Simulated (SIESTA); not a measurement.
Checking a run of SIESTA on NaMg6Cr (Amm2, 8 atoms in the cell). The aim is a self-consistent single point with DFT, GGA PBEsol, numerical atomic orbitals TZP, PseudoDojo PBEsol standard norm-conserving potentials (rewritten from UPF to PSML).

Cell that was meant: a = 5.1886 Å, b = 6.4255 Å, c = 6.4255 Å, α = 60.68°, β = 90.00°, γ = 90.00°.

Part of the input:

```
XC.authors                   PBEsol
PAO.BasisSize                TZP
PAO.EnergyShift              0.01 Ry
MeshCutoff                   400 eV
%block kgrid.MonkhorstPack
    3   0   0  0.5
    0   3   0  0.5
```

Output (repeated stretches shortened):

```
reinit: Reading from file input.fdf

reinit: System Name: NaMg6Cr
reinit: System Label: siesta

NOTE on units for spin output:
   [... lines left out ...]
initDM: WARNING: atom 3 has a closed-shell and cannot be polarized
initDM: WARNING: atom 4 has a closed-shell and cannot be polarized
initDM: WARNING: atom 5 has a closed-shell and cannot be polarized
initDM: WARNING: atom 6 has a closed-shell and cannot be polarized
initDM: WARNING: atom 7 has a closed-shell and cannot be polarized
DM filled with atomic data (user-defined):

InitMesh: MESH = 18 x 20 x 20 = 7200
InitMesh: Mesh cutoff (required, used) =    29.399    33.262 Ry

stepf: Fermi-Dirac step function
        iscf     Eharris(eV)        E_KS(eV)     FreeEng(eV)     dDmax    Ef(eV) dHmax(eV)
   scf:    1   -13243.423422   -13318.008202   -13318.109702  1.433351 -2.197039 42.469616
     spin moment: {S} , |S| = {        0.0        0.0    0.44226 }     0.44226
   scf:    2   -13360.951296   -13342.874534   -13342.979081  0.225770 -2.607629 22.726030
     spin moment: {S} , |S| = {        0.0        0.0    0.71635 }     0.71635
   scf:    3   -13267.862345   -13332.583892   -13332.712383  0.481606 -3.661674 27.630745
   [... lines left out ...]
     spin moment: {S} , |S| = {        0.0        0.0    1.52025 }     1.52025
   scf:   25   -13353.524373   -13353.524375   -13353.677346  0.000038 -3.254571  0.001190
     spin moment: {S} , |S| = {        0.0        0.0    1.52030 }     1.52030
   scf:   26   -13353.524372   -13353.524374   -13353.677346  0.000035 -3.254571  0.001070
     spin moment: {S} , |S| = {        0.0        0.0    1.52034 }     1.52034
   scf:   27   -13353.524371   -13353.524372   -13353.677346  0.000030 -3.254570  0.000981
     spin moment: {S} , |S| = {        0.0        0.0    1.52037 }     1.52037
SCF Convergence by DM+H criterion
max |DM_out - DM_in|         :     0.0000303227
max |H_out - H_in|      (eV) :     0.0009812051
SCF cycle converged after 27 iterations

Using DM_out to compute the final energy and forces

siesta: E_KS(eV) =           -13353.5244

siesta: E_KS - E_eggbox =    -13353.5244

siesta: Atomic forces (eV/Ang):
     1    0.000000   -0.000000   -3.639911
     2    0.000002   -0.609967   -3.457314
     3    0.000002    0.609967   -3.457314
     4   -0.000000   13.080158   -9.055428
     5   -0.000000  -13.080158   -9.055428
     6   -0.000000    0.000000   12.405357
     7   -0.000000    0.000000   -3.596042
     8   -0.000000   -0.000000   12.192341
   Tot    0.000004    0.000000   -7.663740
   Max   13.080158
   [... lines left out ...]
siesta: FreeEng =    -13353.677346
siesta: Cell volume =        186.775145 Ang**3
siesta:         427.43816101        287.41500724  kBar
   [... lines left out ...]
     2     0.102076    9.897924   -0.062478  Mg
     3     0.102076    9.897924   -0.062478  Mg
     4    -0.027705   10.027705   -0.002199  Mg
     5    -0.027705   10.027705   -0.002199  Mg
     6    -0.003199   10.003199   -0.080737  Mg
     7    -0.075939   10.075939    0.013107  Mg
     8    -0.403506   14.403506    1.720710  Cr
 Total    -0.000000                1.520366
```

Task: Can these results be used? Check the input.

Result: The run is not sound. The fault is an energy in the wrong unit. MeshCutoff is given as 400 eV where 400 Ry was meant. One Ry is 13.6 eV, so SIESTA is asked for only 29.399 Ry (see the InitMesh line), and the real-space grid of 18 x 20 x 20 points is far too coarse. To fix it, keep the number and write Ry in place of eV. The run converged in 27 iterations without an error; against the sound input the free energy falls by 2.33 eV/atom, the pressure goes from -1.12 to 42.74 GPa, the largest force goes from 0.155 to 15.91 eV/Å and the size of the net moment goes from 0.56 to 0.19 μB/atom.

The sound input it was made from differs as follows (other fixes are possible):
```diff
-MeshCutoff                   400 eV
+MeshCutoff                   400 Ry
```

With that input, the run converged in 19 iterations: free energy E − TS -13335.0368 eV; Fermi level (on the code's own zero) -3.20 eV; pressure -1.12 GPa; largest force (vector length) 0.155 eV/Å; size of the cell's spin moment 4.48 μB (DFT, GGA PBEsol, numerical atomic orbitals TZP, PseudoDojo PBEsol standard norm-conserving potentials (rewritten from UPF to PSML)).

On the sound input: the starting cell comes from a database of computed structures (which also holds hypothetical and non-ambient phases and stackings), without a prior relaxation at this level. Its lattice was rescaled by a random factor within 2.5 % of one. With one magnetic atom in the cell only a parallel order is possible. Values carry the incompleteness of an atom-centred basis. Without a gap this mesh is coarse (it stands for a supercell whose shortest vector is 16 Å).
